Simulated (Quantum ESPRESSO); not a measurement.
**Worked example: self-consistent single point of Zr (P6_3/mmc, 2 atoms in the cell) in Quantum ESPRESSO**

Computed with PBE, SSSP 1.1.2 efficiency (PBE) pseudopotentials (plane waves; Quantum ESPRESSO 7.5).

Input:

```fortran
&CONTROL
  calculation = 'scf'
  prefix = 'scf'
  outdir = './out'
  pseudo_dir = './'
  verbosity = 'high'
  tprnfor = .true.
  tstress = .true.
/
&SYSTEM
  ibrav = 4
  celldm(1) = 6.0643290605
  celldm(3) = 1.596743770612
  nat = 2
  ntyp = 1
  ecutwfc = 40
  ecutrho = 320
  occupations = 'smearing'
  smearing = 'gaussian'
  degauss = 0.0099958
/
&ELECTRONS
  conv_thr = 1e-10
  mixing_beta = 0.3
/
ATOMIC_SPECIES
Zr    91.2240  Zr_pbe_v1.uspp.F.UPF
ATOMIC_POSITIONS {crystal}
Zr    0.3333333333    0.6666666667    0.2500000000
Zr    0.6666666667    0.3333333333    0.7500000000
K_POINTS {automatic}
16 16 9  0 0 0
```

Output, abridged:

```
     G-vector sticks info
     --------------------
     sticks:   dense  smooth     PW     G-vecs:    dense   smooth      PW
     Sum         817     409    121                29899    10527    1797

     bravais-lattice index     =            4
     lattice parameter (alat)  =       6.0643  a.u.
     unit-cell volume          =     308.3998 (a.u.)^3
     number of atoms/cell      =            2
     number of atomic types    =            1
     number of electrons       =        24.00
     number of Kohn-Sham states=           16
     kinetic-energy cutoff     =      40.0000  Ry
     charge density cutoff     =     320.0000  Ry
     scf convergence threshold =      1.0E-10
     mixing beta               =       0.3000
     number of iterations used =            8  plain     mixing
     Exchange-correlation= SLA  PW   PBE  PBE
                           (   1   4   3   4   0   0   0)

     crystal axes: (cart. coord. in units of alat)
               a(1) = (   1.000000   0.000000   0.000000 )
               a(2) = (  -0.500000   0.866025   0.000000 )
               a(3) = (   0.000000   0.000000   1.596744 )

     reciprocal axes: (cart. coord. in units 2 pi/alat)
               b(1) = (  1.000000  0.577350 -0.000000 )
               b(2) = (  0.000000  1.154701  0.000000 )
               b(3) = (  0.000000 -0.000000  0.626275 )

     ./Zr_pbe_v1.uspp.F.UPF
     Pseudo is Ultrasoft + core correction, Zval = 12.0
     Using radial grid of  887 points,  6 beta functions with:
     Q(r) pseudized with  6 coefficients,  rinner =    1.200   1.200   1.200
                                                       1.200   1.200

     atomic species   valence    mass     pseudopotential
     Zr               12.00    91.22400     Zr( 1.00)

     24 Sym. Ops., with inversion, found (12 have fractional translation)

     point group D_6h(6/mmm)
     there are 12 classes
   Cartesian axes

     site n.     atom                  positions (alat units)
         1        Zr     tau(   1) = (  -0.0000000   0.5773503   0.3991859  )
         2        Zr     tau(   2) = (   0.5000000   0.2886751   1.1975578  )

   Crystallographic axes

     site n.     atom                  positions (cryst. coord.)
         1        Zr     tau(   1) = (  0.3333333  0.6666667  0.2500000  )
         2        Zr     tau(   2) = (  0.6666667  0.3333333  0.7500000  )

     number of k points=   150  Gaussian smearing, width (Ry)=  0.0100
                       cart. coord. in units 2pi/alat
        k(    1) = (   0.0000000   0.0000000   0.0000000), wk =   0.0008681
        k(    2) = (   0.0000000   0.0000000   0.0695861), wk =   0.0017361
        k(    3) = (   0.0000000   0.0000000   0.1391721), wk =   0.0017361
   [... 147 lines left out ...]

     Dense  grid:    29899 G-vectors     FFT dimensions: (  36,  36,  60)

     Smooth grid:    10527 G-vectors     FFT dimensions: (  25,  25,  40)

     Initial potential from superposition of free atoms

     starting charge      23.9957, renormalised to      24.0000

     negative rho (up, down):  1.247E-01 0.000E+00

     Self-consistent Calculation

     iteration #  1     ecut=    40.00 Ry     beta= 0.30
     Davidson diagonalization with overlap

---- Real-time Memory Report at c_bands before calling an iterative solver
           140 MiB given to the printing process from OS
            69 MiB allocation reported by mallinfo(arena+hblkhd)
------------------
     ethr =  1.00E-02,  avg # of iterations =  2.0

     Threshold (ethr) on eigenvalues was too large:
     Diagonalizing with lowered threshold

     Davidson diagonalization with overlap

---- Real-time Memory Report at c_bands before calling an iterative solver
           190 MiB given to the printing process from OS
            77 MiB allocation reported by mallinfo(arena+hblkhd)
------------------
     ethr =  1.25E-04,  avg # of iterations =  2.0

     negative rho (up, down):  1.252E-01 0.000E+00

     total energy              =    -198.30799105 Ry
     estimated scf accuracy    <       0.03527604 Ry

     iteration #  2     ecut=    40.00 Ry     beta= 0.30
     Davidson diagonalization with overlap

---- Real-time Memory Report at c_bands before calling an iterative solver
           194 MiB given to the printing process from OS
            81 MiB allocation reported by mallinfo(arena+hblkhd)
------------------
     ethr =  1.47E-04,  avg # of iterations =  1.0

     negative rho (up, down):  1.266E-01 0.000E+00

     total energy              =    -198.30395491 Ry
     estimated scf accuracy    <       0.01163023 Ry

     iteration #  3     ecut=    40.00 Ry     beta= 0.30
     Davidson diagonalization with overlap

---- Real-time Memory Report at c_bands before calling an iterative solver
           194 MiB given to the printing process from OS
            81 MiB allocation reported by mallinfo(arena+hblkhd)
------------------
     ethr =  4.85E-05,  avg # of iterations =  2.0

     negative rho (up, down):  1.274E-01 0.000E+00

     total energy              =    -198.30592787 Ry
     estimated scf accuracy    <       0.00047678 Ry

   [... 6 blocks of this kind left out ...]

     iteration # 10     ecut=    40.00 Ry     beta= 0.30
     Davidson diagonalization with overlap

---- Real-time Memory Report at c_bands before calling an iterative solver
           196 MiB given to the printing process from OS
            83 MiB allocation reported by mallinfo(arena+hblkhd)
------------------
     ethr =  6.70E-13,  avg # of iterations =  5.2

     negative rho (up, down):  1.275E-01 0.000E+00

     total energy              =    -198.30601018 Ry
     estimated scf accuracy    <          5.6E-10 Ry

     iteration # 11     ecut=    40.00 Ry     beta= 0.30
     Davidson diagonalization with overlap

---- Real-time Memory Report at c_bands before calling an iterative solver
           197 MiB given to the printing process from OS
            83 MiB allocation reported by mallinfo(arena+hblkhd)
------------------
     ethr =  6.70E-13,  avg # of iterations =  2.8

     negative rho (up, down):  1.275E-01 0.000E+00

     End of self-consistent calculation

          k = 0.0000 0.0000 0.0000 (  1315 PWs)   bands (ev):

   -34.3366 -34.1711 -12.8964 -11.9762 -11.9762 -11.8343 -11.8287 -11.8287
     8.7850  11.3873  15.3363  15.3363  15.4659  15.6868  16.0416  16.0416

     occupation numbers
     1.0000   1.0000   1.0000   1.0000   1.0000   1.0000   1.0000   1.0000
     1.0000   1.0000   0.0000   0.0000   0.0000   0.0000   0.0000   0.0000

          k = 0.0000 0.0000 0.0696 (  1303 PWs)   bands (ev):

   -34.3317 -34.1761 -12.8665 -11.9718 -11.9718 -11.8688 -11.8332 -11.8332
     8.8905  11.3835  15.2792  15.2792  15.3834  15.4866  15.9612  15.9612

     occupation numbers
     1.0000   1.0000   1.0000   1.0000   1.0000   1.0000   1.0000   1.0000
     1.0000   1.0000   0.0000   0.0000   0.0000   0.0000   0.0000   0.0000

   [... 148 blocks of this kind left out ...]

     the Fermi energy is    14.4659 ev

!    total energy              =    -198.30601018 Ry
     estimated scf accuracy    <          2.1E-12 Ry
     smearing contrib. (-TS)   =      -0.00129115 Ry
     internal energy E=F+TS    =    -198.30471903 Ry

     The total energy is F=E-TS. E is the sum of the following terms:
     one-electron contribution =     -34.44809211 Ry
     hartree contribution      =      26.82220100 Ry
     xc contribution           =     -35.57618981 Ry
     ewald contribution        =    -155.10263811 Ry

     convergence has been achieved in  11 iterations

     negative rho (up, down):  1.275E-01 0.000E+00

     Forces acting on atoms (cartesian axes, Ry/au):

     atom    1 type  1   force =     0.00000000    0.00000000    0.00000000
     atom    2 type  1   force =     0.00000000   -0.00000000    0.00000000

     Total force =     0.000000     Total SCF correction =     0.000000

     negative rho (up, down):  1.275E-01 0.000E+00
          total   stress  (Ry/bohr**3)                   (kbar)     P=       22.70
   0.00014596   0.00000000   0.00000000           21.47        0.00        0.00
   0.00000000   0.00014596  -0.00000000            0.00       21.47       -0.00
   0.00000000  -0.00000000   0.00017107            0.00       -0.00       25.17

   JOB DONE.
```

The run converged in 11 iterations.

The starting cell comes from a database of computed structures (which also holds hypothetical and non-ambient phases and stackings), without a prior relaxation at this level. Its lattice was rescaled by a random factor within 2.5 % of one.

Cost on one core of a shared machine: roughly 40 s.
